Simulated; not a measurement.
zinc blende AlN, (111) cell, strained to BP (AlN held in this type, which need not be the stable form; held in plane at the lattice of BP): strain +3.30 and +3.30 % in plane, -1.10 % along the normal after relaxing.

```yaml
crystal:
  lattice:
    - [3.21621, 0.00000, 0.00000]
    - [-1.60811, 2.78532, 0.00000]
    - [0.00000, 0.00000, 7.54224]
  atoms:
    - { symbol: Al, position: [0.00000, 0.00000, 0.99828] }
    - { symbol: N, position: [0.00000, 0.00000, 0.25172] }
    - { symbol: Al, position: [0.33333, 0.66667, 0.33161] }
    - { symbol: N, position: [0.33333, 0.66667, 0.58505] }
    - { symbol: Al, position: [0.66667, 0.33333, 0.66495] }
    - { symbol: N, position: [0.66667, 0.33333, 0.91839] }
```

Values marked by level come from PBE (plane waves to 420 eV, PAW); r2SCAN (plane waves to 500 eV, PAW); HSE06 (plane waves to 420 eV, PAW). Geometries and values that name no level are of the first. Scalar-relativistic, without spin–orbit coupling; PBE gaps are too small against experiment. Its k-point mesh 12×12×4, Fermi–Dirac width 0.01 eV. HSE06 ran on meshes of its own (9×9×3); its edges and gaps are taken over the mesh and over extra points off it, mostly where PBE has its edges.

All levels ran on one geometry.

```
level      mesh  gap (eV)  valence edge over the mean potential (eV)  conduction edge (eV)
------  -------  --------  -----------------------------------------  --------------------
PBE     12×12×4      3.05                                       3.27                  6.32
r2SCAN  12×12×4      3.64                                       3.02                  6.66
HSE06     9×9×3         …                                          …                     …
```

Task: Fill in the missing entries.

Result: 
- HSE06, gap (eV): 4.25
- HSE06, valence edge over the mean potential (eV): 2.36
- HSE06, conduction edge (eV): 6.60
